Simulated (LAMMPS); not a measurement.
MD of Al (fcc) with 50 % of Al sites Co at zero pressure over temperature, 4000 atoms; each row names its start.

Method: classical MD, pair style eam/alloy, file CoAl.eam.alloy; code LAMMPS.

| T (K), start | state | volume | enthalpy | first peak of g(r), Al-Co | coordination number of Al by Co | D(Al) | D(Co) |
|---|---|---|---|---|---|---|---|
| 300, crystal | crystal; no diffusion seen in 30 ps | 12.5669 ± 0.0002 Å³/atom | -4.1836 ± 0.0001 eV/atom | 2.53 Å, height 5.6 | 5.99 (counted to 3.14 Å) | - | - |
| 940, crystal | has left the fcc structure: the cubic box deformed to 41.6 × 39.8 × 32.0 Å; slow or partial motion within 30 ps, final phase not identified | 13.22 ± 0.02 Å³/atom | -4.001 ± 0.004 eV/atom | 2.48 Å, height 4.2 | 6.99 (counted to 3.50 Å) | - | - |
| 1280, melt | liquid | 13.855 ± 0.002 Å³/atom | -3.8528 ± 0.0004 eV/atom | 2.45 Å, height 3.6 | 6.73 (counted to 3.46 Å) | (2.03 ± 0.03) × 10^-5 cm²/s | (2.2 ± 0.1) × 10^-5 cm²/s |
| 1550, melt | liquid | 14.261 ± 0.002 Å³/atom | -3.7479 ± 0.0003 eV/atom | 2.44 Å, height 3.3 | 6.55 (counted to 3.46 Å) | (4.7 ± 0.1) × 10^-5 cm²/s | (4.55 ± 0.09) × 10^-5 cm²/s |
| 1890, melt | liquid | 14.758 ± 0.001 Å³/atom | -3.6252 ± 0.0003 eV/atom | 2.43 Å, height 3.0 | 6.56 (counted to 3.54 Å) | (8.5 ± 0.2) × 10^-5 cm²/s | (8.9 ± 0.4) × 10^-5 cm²/s |

Caution (rows 300, crystal; 940, crystal): the random arrangement on the fcc lattice is imposed at the start, and need not be a phase that exists in equilibrium. At 300 K it is kept; at 940 K the lattice is lost, so the two rows don't compare one phase at two temperatures.

Caution (row 940, crystal): enthalpy drifts during the constant-pressure average: a transition or slow ageing; fluctuation values are void.

Caution (rows 1280, melt; 1550, melt; 1890, melt): a run this short can hold a crystal over, or a liquid under, the potential's own melting point, which these runs don't give.

States go by the mean squared displacement: a species diffuses where it passes 1.5 Å², still rises and gives D over 1e-6 cm²/s; a crystal has left its structure where atoms lie 0.35 Å off their sites on average or a cubic box changes its shape by 3 %, or the axial ratios of another lie 8 % off the starting cell's, which the potential's own relaxation can also do.

Errors of D are the spread over four groups of atoms in one short run; a floor of about 5 %, a picked value, is safer.

The ± values are statistical; the model's systematic error is not in them.
